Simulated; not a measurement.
# Tl: response to strain

Consider Tl in the hcp (Mg type) structure (space group P6_3/mmc, No. 194; a = 3.476 Å, c = 5.472 Å; relaxed with 0.1 eV smearing). Axes: x lies along a and z along c of the hexagonal cell.

Strains are applied to the cell and any free atomic positions relax.

Computed with PBEsol, no spin-orbit coupling.

Notes on the quantities. energy relative to the base: free energy F; pressure: mean of the normal stresses, compression positive.

```csv
case,largest internal atomic displacement,shortest interatomic distance,energy relative to the base,pressure
base,–,3.393 Å,0 meV/atom,0.0 GPa
uniaxial strain ε_xx = −3.00 %,0.034 Å,3.353 Å,+3.6 meV/atom,1.2 GPa
uniaxial strain ε_xx = −2.00 %,0.023 Å,3.366 Å,+1.5 meV/atom,0.7 GPa
uniaxial strain ε_xx = −1.50 %,0.017 Å,3.373 Å,+0.8 meV/atom,0.5 GPa
uniaxial strain ε_xx = −1.00 %,0.011 Å,3.380 Å,+0.4 meV/atom,0.4 GPa
uniaxial strain ε_xx = −0.50 %,–,3.388 Å,+0.1 meV/atom,0.2 GPa
uniaxial strain ε_xx = +0.50 %,–,3.393 Å,+0.1 meV/atom,-0.2 GPa
uniaxial strain ε_xx = +1.00 %,0.011 Å,3.396 Å,+0.3 meV/atom,-0.3 GPa
uniaxial strain ε_xx = +2.00 %,0.021 Å,3.399 Å,+1.3 meV/atom,-0.6 GPa
uniaxial strain ε_xx = +3.00 %,0.031 Å,3.402 Å,+2.9 meV/atom,-0.9 GPa
```

Whether these cells are dynamically stable was not tested.
